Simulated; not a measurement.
WO3 (P2₁/c, No. 14)

The numbers are results of r²SCAN (plane waves, PAW), not measurements.

Numerical settings: plane-wave cutoff 560 eV, 6×6×6 k mesh, Fermi–Dirac smearing 0.01 eV, no spin polarisation, scalar-relativistic PAW data made under PBE.

Cell (relaxed at this level):

```
WO3
1.0
    7.56187     0.00000     0.00954
    0.00000     7.35168     0.00000
   -0.14487     0.00000     7.76206
W O
8 24
Direct
  0.47256   0.25008   0.21821
  0.52744   0.74992   0.78179
  0.52744   0.75008   0.28179
  0.47256   0.24992   0.71821
  0.97470   0.24399   0.28243
  0.02530   0.75601   0.71757
  0.02530   0.74399   0.21757
  0.97470   0.25601   0.78243
  0.98910   0.21566   0.00517
  0.01090   0.78434   0.99483
  0.01090   0.71566   0.49483
  0.98910   0.28434   0.50517
  0.48816   0.21786   0.49479
  0.51184   0.78214   0.50521
  0.51184   0.71786   0.00521
  0.48816   0.28214   0.99479
  0.03367   0.99988   0.28333
  0.96633   0.00012   0.71667
  0.96633   0.49988   0.21667
  0.03367   0.50012   0.78333
  0.53440   0.49806   0.28087
  0.46560   0.50194   0.71913
  0.46560   0.99806   0.21913
  0.53440   0.00194   0.78087
  0.25878   0.71594   0.24634
  0.74122   0.28406   0.75366
  0.74122   0.21594   0.25366
  0.25878   0.78406   0.74634
  0.75909   0.78608   0.25335
  0.24091   0.21392   0.74665
  0.24091   0.28608   0.24665
  0.75909   0.71392   0.75335
```

For WO3 (P2₁/c, No. 14), the band gap is 2.08 eV.

Spin–orbit coupling is not included.

Static lattice: no zero-point or thermal effects.
